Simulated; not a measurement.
**Effect of uniaxial stress, 1 GPa compression along x on MoSi2**

Consider MoSi2 (space group I4/mmm, No. 139; a = 3.202 Å, c = 7.819 Å). Axes: x, y, z lie along a, b, c of the conventional cell.

Perturbation: uniaxial stress, 1 GPa compression along x; all other stress components relax to zero.

Method: r2SCAN (PAW, no SOC), earlier PAW set. Settings: 14×14×14 k-points, 0.05 eV Fermi–Dirac smearing.

The volume per atom decreases by 0.02 Å³, from 13.36 Å³ to 13.34 Å³ and the space group goes from I4/mmm (No. 139) to Immm (No. 71). The energy stays essentially unchanged and the band gap remains zero. The strain response (xx, yy, zz) comes out as (−0.26, +0.06, +0.03) % (rough).

Final structure:

```
CELL_PARAMETERS angstrom
     -1.59689     1.60212     3.91109
      1.59689    -1.60212     3.91109
      1.59689     1.60212    -3.91109
ATOMIC_POSITIONS crystal
  Mo 0.00000 0.00000 0.00000
  Si 0.33528 0.33528 0.00000
  Si 0.66472 0.66472 0.00000
```

Both structures were relaxed on the same 14×14×14 mesh. Stability under load was not tested beyond the relaxation. All final runs are without spin polarisation.
